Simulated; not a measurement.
Lattice thermal conductivity of CuI (zinc blende, F-43m)

Method: the phonon Boltzmann equation with three-phonon and isotope scattering; DFT at the LDA level; third-order constants from a 54-atom supercell out to 5.4 Å, harmonic mesh 6×6×6, k mesh 6×6×6, scattering mesh 15×15×15. Dynamical quadrupoles are not included in the interpolation of the phonons between the solved wave vectors. Spin-orbit coupling is not included. Unless called populations, κ holds the coherence term between modes besides the Boltzmann populations.

```json
[
 {"T (K)": "100", "κ (W/m/K)": "52", "κ, relaxation time": "50", "coherences (mean)": "0.041"},
 {"T (K)": "150", "κ (W/m/K)": "32", "κ, relaxation time": "30", "coherences (mean)": "0.053"},
 {"T (K)": "200", "κ (W/m/K)": "23", "κ, relaxation time": "22", "coherences (mean)": "0.058"},
 {"T (K)": "250", "κ (W/m/K)": "18", "κ, relaxation time": "17", "coherences (mean)": "0.059"},
 {"T (K)": "300", "κ (W/m/K)": "15", "κ, relaxation time": "14", "coherences (mean)": "0.060"},
 {"T (K)": "400", "κ (W/m/K)": "11", "κ, relaxation time": "11", "coherences (mean)": "0.062"},
 {"T (K)": "500", "κ (W/m/K)": "8.9", "κ, relaxation time": "8.4", "coherences (mean)": "0.064"},
 {"T (K)": "600", "κ (W/m/K)": "7.4", "κ, relaxation time": "7.0", "coherences (mean)": "0.066"}
]
```

```json
{
  "highest_phonon_frequency": "5.1 THz",
  "exponent n of κ ∝ T⁻ⁿ above 300 K": "1.01"
}
```

Four-phonon, boundary and defect scattering are left out; adding them would lower the computed value.

No phase change or melting is allowed for: the numbers belong to this structure as given.

The PAW data sets were generated under PBE and serve the other functionals too.
